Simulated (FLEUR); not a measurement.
FLEUR run on Hf (P6_3/mmc, 2 atoms in the cell): self-consistent single point.

Method: FLEUR with PBEsol, all-electron FLAPW (FLEUR), scalar-relativistic valence.

```yaml
crystal:
  lattice:
    - [3.22015, 0.00000, 0.00000]
    - [-1.61008, 2.78873, 0.00000]
    - [0.00000, 0.00000, 5.08893]
  atoms:
    - { symbol: Hf, position: [0.33333, 0.66667, 0.25000] }
    - { symbol: Hf, position: [0.66667, 0.33333, 0.75000] }
```

Reference input (self-consistent single point, DFT, PBE, all-electron FLAPW (FLEUR), scalar-relativistic valence): Kmax = 3.8 1/bohr; GmaxXC = 13.3 1/bohr; xcFunctional = pbe; jspins = 1; l_soc = F; mode = gauss; fermiSmearingEnergy = 0.00499791 Htr; mesh (inpgen div1-3) = 16 16 9; inpgen gamma flag = true; Gmax = 13.3 1/bohr; numbands = 0; maxIterBroyd = 40. This run's input differs from it in these lines:

```diff
@@ -14,2 +14,3 @@
 &comp jspins=1 /
+&exco xctyp='PBEs' /
 &kpt div1=16 div2=16 div3=9 gamma=t /
@@ -26,3 +27,3 @@
       <coreElectrons ctail="T" frcor="F" kcrel="0" coretail_lmax="0"/>
-      <xcFunctional name="pbe" relativisticCorrections="F"/>
+      <xcFunctional name="PBEs" relativisticCorrections="F"/>
       <magnetism jspins="1"/>
```

The program printed (abridged):

```
 Iteration:     1   Distance:       8.90460255 me/bohr^3
 Iteration:     2   Distance:       8.06706900 me/bohr^3
 Iteration:     3   Distance:       4.48290441 me/bohr^3
 Iteration:     4   Distance:       1.01342561 me/bohr^3
 Iteration:     5   Distance:       0.86355845 me/bohr^3
   [... 6 lines left out ...]
 Iteration:    12   Distance:       0.00008096 me/bohr^3
 Iteration:    13   Distance:       0.00001731 me/bohr^3
 Iteration:    14   Distance:       0.00001253 me/bohr^3
 Iteration:    15   Distance:       0.00000178 me/bohr^3
 Run finished successfully
 Stop message:
   Structural relaxation: Done

[file out, last iteration]
             iter=     16
[...]
          total density-effective poten   -5.2218306360E+04
          total charge density-energy d   -6.1063752187E+02
 Updated energy parameters for spin:           1
[...]
 fermi energy and band-weighting factors:

[...]
FERMIE:
          first approx. to ef    (T=0)  :   0.394946 htr   (energy of the highest occ. eigenvalue)
          number of occ. states  (T=0)  :       3886
          first approx. to seigv (T=0)  : -14.865201 htr
          sum of weights of occ. states :  26.003472
          sum of semicore charge        :   0.000000 e
          fermi energy=   0.39480 har   work function= -10.74299 ev
          number of valence electrons=  52.00000
     band-weighting factor for spin=    1
   [... lines left out ...]
     k-point=   76
     k-point=   77
     k-point=   78
     k-point=   79
     k-point=   80
     k-point=   81
     k-point=   82
     k-point=   83
     k-point=   84
     k-point=   85
     k-point=   86
     k-point=   87
     k-point=   88
     k-point=   89
     k-point=   90
     k-point=   91
     k-point=   92
     k-point=   93
     k-point=   94
     k-point=   95
     k-point=   96
      0.005 0.005 0.005 0.005 0.005 0
```

The run converged in 15 iterations. FLEUR gives forces in its relaxation mode, with a further iteration, so its stop message speaks of a relaxation. The "work function" it prints is only minus the Fermi energy: a bulk cell has no vacuum level, so this is not the work function of Hf.

The starting cell comes from a database of computed structures (which also holds hypothetical and non-ambient phases and stackings), without a prior relaxation at this level. Its lattice was rescaled by a random factor within 2.5 % of one. Values depend on the basis (sphere radii, cutoffs, local orbitals), which need not be converged.

Cost on one core of a shared machine: roughly 4 min.
